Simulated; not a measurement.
For GeS (model structure, started from the zincblende type, F-43m, No. 216, 2 atoms in the cell), PBE (PAW) gives:

| Property | Result |
|---|---|
| equilibrium lattice constant a | 6.096 Å |
| formation enthalpy | 0.035 eV/atom |

Question: What does PBE-D3(BJ) (plane waves, PAW) give for the same quantities?

Answer: 
- lattice constant a: 6.050 Å (drops by 0.8 %)
- formation enthalpy: 0.030 eV/atom (decreases by 0.005 eV/atom)

Changes are worked out from the printed values.

Unless a cell is named, each level is at its own relaxed cell (PBE 28.32, PBE-D3(BJ) 27.68 Å³/atom).

The program's density-functional and Hartree–Fock values are scalar-relativistic unless marked +SOC, with PAW data made under PBE.

A model structure was made by putting elements into a prototype or built by hand; it is no filed structure, need not be a known phase, and can be a saddle point held by its symmetry.
